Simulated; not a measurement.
Start of a relaxation of (In,Ga)2O3 alloy cell Ga7InO12 (bixbyite start), prepared with a machine-learned potential:

```yaml
crystal:
  lattice:
    - [9.51572, -0.00001, -0.00363]
    - [-0.00001, 9.51911, -0.00412]
    - [-0.00363, -0.00412, 9.51533]
  atoms:
    - { symbol: Ga, position: [0.74609, 0.24773, 0.25203] }
    - { symbol: Ga, position: [0.25409, 0.75275, 0.74795] }
    - { symbol: Ga, position: [0.25175, 0.24651, 0.25221] }
    - { symbol: Ga, position: [0.74790, 0.75406, 0.74854] }
    - { symbol: Ga, position: [0.25137, 0.75239, 0.24764] }
    - { symbol: Ga, position: [0.74881, 0.24657, 0.75205] }
    - { symbol: Ga, position: [0.25374, 0.24793, 0.75211] }
    - { symbol: Ga, position: [0.74618, 0.75261, 0.24719] }
    - { symbol: Ga, position: [0.00067, 0.24731, 0.46793] }
    - { symbol: Ga, position: [0.49681, 0.75147, 0.96440] }
    - { symbol: In, position: [0.03466, 0.49990, 0.25001] }
    - { symbol: Ga, position: [0.53033, 0.00217, 0.75492] }
    - { symbol: Ga, position: [0.46583, 0.50215, 0.74845] }
    - { symbol: Ga, position: [0.96876, 0.00263, 0.24528] }
    - { symbol: Ga, position: [0.25063, 0.03475, 0.49994] }
    - { symbol: In, position: [0.74527, 0.53154, 0.99840] }
    - { symbol: Ga, position: [0.74439, 0.46500, 0.49953] }
    - { symbol: Ga, position: [0.25022, 0.96563, 0.99990] }
    - { symbol: Ga, position: [0.99928, 0.75842, 0.03115] }
    - { symbol: Ga, position: [0.49619, 0.25304, 0.53712] }
    - { symbol: Ga, position: [0.03749, 0.99794, 0.75111] }
    - { symbol: Ga, position: [0.52857, 0.49767, 0.25476] }
    - { symbol: Ga, position: [0.25586, 0.46388, 0.00001] }
    - { symbol: In, position: [0.74981, 0.96792, 0.50003] }
    - { symbol: Ga, position: [0.46397, 0.99770, 0.24869] }
    - { symbol: In, position: [0.97032, 0.49822, 0.74540] }
    - { symbol: Ga, position: [0.74997, 0.03405, 0.99991] }
    - { symbol: Ga, position: [0.25471, 0.53635, 0.50037] }
    - { symbol: Ga, position: [0.49850, 0.24608, 0.03667] }
    - { symbol: Ga, position: [0.00520, 0.75429, 0.53071] }
    - { symbol: Ga, position: [0.49887, 0.74786, 0.46459] }
    - { symbol: Ga, position: [0.00527, 0.24041, 0.96773] }
    - { symbol: O, position: [0.34416, 0.61450, 0.88580] }
    - { symbol: O, position: [0.84983, 0.12354, 0.38223] }
    - { symbol: O, position: [0.11843, 0.33259, 0.11362] }
    - { symbol: O, position: [0.60152, 0.84358, 0.62135] }
    - { symbol: O, position: [0.88965, 0.15679, 0.11479] }
    - { symbol: O, position: [0.39307, 0.65704, 0.61446] }
    - { symbol: O, position: [0.61156, 0.15555, 0.88887] }
    - { symbol: O, position: [0.12089, 0.66572, 0.38622] }
    - { symbol: O, position: [0.39563, 0.34215, 0.88656] }
    - { symbol: O, position: [0.89820, 0.84305, 0.37527] }
    - { symbol: O, position: [0.11798, 0.10936, 0.34291] }
    - { symbol: O, position: [0.61038, 0.62092, 0.83476] }
    - { symbol: O, position: [0.87110, 0.38819, 0.34611] }
    - { symbol: O, position: [0.38292, 0.88951, 0.84422] }
    - { symbol: O, position: [0.34566, 0.38483, 0.61310] }
    - { symbol: O, position: [0.84145, 0.88857, 0.10906] }
    - { symbol: O, position: [0.11071, 0.15713, 0.61781] }
    - { symbol: O, position: [0.59722, 0.65826, 0.12022] }
    - { symbol: O, position: [0.37969, 0.38976, 0.16046] }
    - { symbol: O, position: [0.89188, 0.88144, 0.66108] }
    - { symbol: O, position: [0.60350, 0.34321, 0.38890] }
    - { symbol: O, position: [0.11327, 0.84378, 0.88180] }
    - { symbol: O, position: [0.88072, 0.33267, 0.61058] }
    - { symbol: O, position: [0.38627, 0.84427, 0.11424] }
    - { symbol: O, position: [0.38834, 0.15578, 0.38693] }
    - { symbol: O, position: [0.88919, 0.66810, 0.88035] }
    - { symbol: O, position: [0.61649, 0.10566, 0.16078] }
    - { symbol: O, position: [0.12741, 0.61866, 0.64985] }
    - { symbol: O, position: [0.38189, 0.60976, 0.34362] }
    - { symbol: O, position: [0.88459, 0.10246, 0.84166] }
    - { symbol: O, position: [0.60955, 0.88053, 0.33670] }
    - { symbol: O, position: [0.12825, 0.38238, 0.84848] }
    - { symbol: O, position: [0.15862, 0.37764, 0.40150] }
    - { symbol: O, position: [0.65492, 0.88600, 0.88990] }
    - { symbol: O, position: [0.16007, 0.88808, 0.61083] }
    - { symbol: O, position: [0.64727, 0.37383, 0.12024] }
    - { symbol: O, position: [0.11591, 0.89189, 0.15310] }
    - { symbol: O, position: [0.61853, 0.39521, 0.66159] }
    - { symbol: O, position: [0.88135, 0.62756, 0.15629] }
    - { symbol: O, position: [0.38135, 0.11111, 0.65995] }
    - { symbol: O, position: [0.34538, 0.11512, 0.11129] }
    - { symbol: O, position: [0.84067, 0.62110, 0.59884] }
    - { symbol: O, position: [0.34311, 0.88520, 0.38722] }
    - { symbol: O, position: [0.84848, 0.36550, 0.89279] }
    - { symbol: O, position: [0.15837, 0.11305, 0.89011] }
    - { symbol: O, position: [0.65426, 0.61506, 0.38760] }
    - { symbol: O, position: [0.16152, 0.62145, 0.10095] }
    - { symbol: O, position: [0.64731, 0.12555, 0.61826] }
```

Computed with PBE (plane waves to 420 eV, PAW). Scalar-relativistic, without spin–orbit coupling. Its k-point mesh 2×2×2 shifted by 0.5, 0.5, 0.5, Fermi–Dirac width 0.01 eV.

Held fixed: nothing of the cell; free forces relaxed under 0.03 eV/Å.

Question: What does it relax into, and how much energy is released?

Answer: The energy falls by 0.106 eV, and the end has space group P1.

```yaml
crystal:
  lattice:
    - [9.51372, -0.00075, -0.04030]
    - [-0.00075, 9.53470, -0.04035]
    - [-0.04030, -0.04034, 9.50733]
  atoms:
    - { symbol: Ga, position: [0.74593, 0.24791, 0.25278] }
    - { symbol: Ga, position: [0.25424, 0.75255, 0.74729] }
    - { symbol: Ga, position: [0.25130, 0.24709, 0.25325] }
    - { symbol: Ga, position: [0.74878, 0.75313, 0.74716] }
    - { symbol: Ga, position: [0.25113, 0.75241, 0.24684] }
    - { symbol: Ga, position: [0.74919, 0.24708, 0.75311] }
    - { symbol: Ga, position: [0.25450, 0.24756, 0.75328] }
    - { symbol: Ga, position: [0.74576, 0.75256, 0.24670] }
    - { symbol: Ga, position: [0.00027, 0.24812, 0.46523] }
    - { symbol: Ga, position: [0.49652, 0.75177, 0.96233] }
    - { symbol: In, position: [0.03615, 0.50021, 0.24917] }
    - { symbol: Ga, position: [0.53340, 0.00131, 0.75448] }
    - { symbol: Ga, position: [0.46391, 0.50220, 0.74866] }
    - { symbol: Ga, position: [0.96542, 0.00152, 0.24565] }
    - { symbol: Ga, position: [0.24990, 0.03742, 0.50001] }
    - { symbol: In, position: [0.74372, 0.53409, 0.99804] }
    - { symbol: Ga, position: [0.74485, 0.46279, 0.49943] }
    - { symbol: Ga, position: [0.24958, 0.96287, 0.00027] }
    - { symbol: Ga, position: [0.99980, 0.75678, 0.03202] }
    - { symbol: Ga, position: [0.49698, 0.25362, 0.54139] }
    - { symbol: Ga, position: [0.04009, 0.99825, 0.75044] }
    - { symbol: Ga, position: [0.53104, 0.49840, 0.25447] }
    - { symbol: Ga, position: [0.25564, 0.46155, 0.99969] }
    - { symbol: In, position: [0.75022, 0.96578, 0.50010] }
    - { symbol: Ga, position: [0.46149, 0.99874, 0.24972] }
    - { symbol: In, position: [0.96882, 0.49789, 0.74529] }
    - { symbol: Ga, position: [0.75071, 0.03651, 0.99955] }
    - { symbol: Ga, position: [0.25472, 0.53827, 0.50003] }
    - { symbol: Ga, position: [0.49842, 0.24603, 0.04118] }
    - { symbol: Ga, position: [0.00509, 0.75375, 0.53162] }
    - { symbol: Ga, position: [0.49825, 0.74826, 0.46201] }
    - { symbol: Ga, position: [0.00458, 0.24065, 0.96499] }
    - { symbol: O, position: [0.34340, 0.61269, 0.88429] }
    - { symbol: O, position: [0.84792, 0.12052, 0.38099] }
    - { symbol: O, position: [0.11907, 0.33227, 0.11196] }
    - { symbol: O, position: [0.60288, 0.84199, 0.61856] }
    - { symbol: O, position: [0.88774, 0.15838, 0.11257] }
    - { symbol: O, position: [0.39115, 0.65821, 0.61159] }
    - { symbol: O, position: [0.61328, 0.15713, 0.89224] }
    - { symbol: O, position: [0.12234, 0.66647, 0.38675] }
    - { symbol: O, position: [0.39483, 0.34106, 0.89030] }
    - { symbol: O, position: [0.89732, 0.84098, 0.37703] }
    - { symbol: O, position: [0.11563, 0.11102, 0.34169] }
    - { symbol: O, position: [0.60942, 0.62244, 0.83298] }
    - { symbol: O, position: [0.87485, 0.38608, 0.34530] }
    - { symbol: O, position: [0.38571, 0.88866, 0.84247] }
    - { symbol: O, position: [0.34401, 0.38689, 0.61591] }
    - { symbol: O, position: [0.83959, 0.89013, 0.11040] }
    - { symbol: O, position: [0.11184, 0.15849, 0.61550] }
    - { symbol: O, position: [0.59689, 0.66008, 0.11768] }
    - { symbol: O, position: [0.38185, 0.38707, 0.16317] }
    - { symbol: O, position: [0.89346, 0.88044, 0.66165] }
    - { symbol: O, position: [0.60548, 0.34157, 0.39236] }
    - { symbol: O, position: [0.11536, 0.84178, 0.88342] }
    - { symbol: O, position: [0.87937, 0.33212, 0.60917] }
    - { symbol: O, position: [0.38433, 0.84355, 0.11206] }
    - { symbol: O, position: [0.38751, 0.15725, 0.39006] }
    - { symbol: O, position: [0.88876, 0.66829, 0.88096] }
    - { symbol: O, position: [0.61315, 0.10822, 0.16366] }
    - { symbol: O, position: [0.12446, 0.61945, 0.65002] }
    - { symbol: O, position: [0.38345, 0.61174, 0.34091] }
    - { symbol: O, position: [0.88767, 0.10519, 0.83993] }
    - { symbol: O, position: [0.60799, 0.87986, 0.33524] }
    - { symbol: O, position: [0.12658, 0.38036, 0.84707] }
    - { symbol: O, position: [0.16014, 0.38020, 0.40006] }
    - { symbol: O, position: [0.65738, 0.88791, 0.88752] }
    - { symbol: O, position: [0.16174, 0.88970, 0.61127] }
    - { symbol: O, position: [0.64907, 0.37742, 0.12227] }
    - { symbol: O, position: [0.11346, 0.89012, 0.15447] }
    - { symbol: O, position: [0.61602, 0.39218, 0.66496] }
    - { symbol: O, position: [0.88223, 0.62846, 0.15648] }
    - { symbol: O, position: [0.38385, 0.11251, 0.66206] }
    - { symbol: O, position: [0.34269, 0.11297, 0.11393] }
    - { symbol: O, position: [0.83905, 0.61916, 0.59932] }
    - { symbol: O, position: [0.34199, 0.88758, 0.38633] }
    - { symbol: O, position: [0.84786, 0.36927, 0.89247] }
    - { symbol: O, position: [0.16056, 0.11079, 0.88873] }
    - { symbol: O, position: [0.65530, 0.61301, 0.38526] }
    - { symbol: O, position: [0.16175, 0.61905, 0.10012] }
    - { symbol: O, position: [0.64922, 0.12223, 0.62066] }
```
